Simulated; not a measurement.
## VO2: pressure series

Take VO$_{2}$ in the rutile structure (space group P4_2/mnm, No. 136; a = 4.540 Å, c = 2.830 Å; ferromagnetic) as the base.

Cell and atoms are relaxed at each pressure.

Calculations: unnamed code, r2SCAN, PAW, cutoff 500 eV, no spin-orbit coupling.

Notes on the quantities. enthalpy: H = E + PV relative to the base's energy.

```csv
case,enthalpy,shortest interatomic distance
base,–,1.910 Å
pressure −2 GPa,-0.12 eV/atom,1.913 Å
pressure −1 GPa,-0.06 eV/atom,1.911 Å
pressure 3 GPa,+0.18 eV/atom,1.905 Å
pressure 7 GPa,+0.42 eV/atom,1.899 Å
pressure 15 GPa,+0.89 eV/atom,1.878 Å
pressure 30 GPa,+1.73 eV/atom,1.844 Å
pressure 50 GPa,+2.81 eV/atom,1.809 Å
pressure 75 GPa,+4.09 eV/atom,1.775 Å
pressure 100 GPa,+5.32 eV/atom,1.747 Å
```

The magnetic state is the one reached from the starting moments; the real material's order can differ, and small cells can't hold many antiferromagnetic ones. Load acts through the strain it causes; cell and atoms are relaxed under it. No phonon test of stability was made. No other phases were tried under pressure. No Hubbard U is applied, and correlation can decide whether such a compound is a metal.
